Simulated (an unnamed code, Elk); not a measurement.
An unnamed-code input for a self-consistent single point of RbH (Fm-3m, 2 atoms in the cell) (DFT, PBEsol, plane waves, PAW files made with PBE):

Unnamed-code input:
```yaml
crystal:
  lattice:
    - [0.00000000, 2.94399800, 2.94399800]
    - [2.94399800, 0.00000000, 2.94399800]
    - [2.94399800, 2.94399800, 0.00000000]
  atoms:
    - { symbol: Rb, position: [0.50000000, 0.50000000, 0.50000000] }
    - { symbol: H, position: [0.00000000, 0.00000000, 0.00000000] }
kpoints:
  mp_grid: { grid: [5, 5, 5] }
hamiltonian:
  xc: pbesol
  pseudopotentials: { paw: { folder: ./paw }, kind: paw }
scf:
  occupations: { method: fixed }
output:
  forces: true
  eigenvalues: true
  stress: true
```

Q: Write the same calculation as an input for Elk.

A: This is the input that was run; spellings and numerical settings could be chosen otherwise.

```
tasks
  0

xctype
  22

rgkmax
  7.5

gmaxvr
  16.0

nxlo
  2

lorbcnd
  .true.

lmaxi
  2

stype
  0

swidth
  0.0001

maxscl
  100

scale
  1.889726125

avec
    0.0000000000    2.9439980000    2.9439980000
    2.9439980000    0.0000000000    2.9439980000
    2.9439980000    2.9439980000    0.0000000000

sppath
  './'

atoms
  2
  'Rb.in'
  1
  0.5000000000  0.5000000000  0.5000000000    0.0 0.0 0.0
  'H.in'
  1
  0.0000000000  0.0000000000  0.0000000000    0.0 0.0 0.0

ngridk
  5 5 5
```

Basis settings and potentials, where a program has them, do not carry over. This input uses DFT, PBEsol, all-electron FP-LAPW, Elk's shipped species files, APW+lo basis with extra local orbitals. Both were run: gap on the mesh 3.290 eV in the unnamed code and 3.301 in Elk.

On the unnamed code: the starting cell comes from a database of computed structures (which also holds hypothetical and non-ambient phases and stackings), without a prior relaxation at this level. For this run, on top of that: lattice scaled by 0.98.

On Elk: the starting cell comes from a database of computed structures (which also holds hypothetical and non-ambient phases and stackings), without a prior relaxation at this level. For this run, on top of that: lattice scaled by 0.98. Values depend on the basis (sphere radii, cutoffs, local orbitals), which need not be converged.
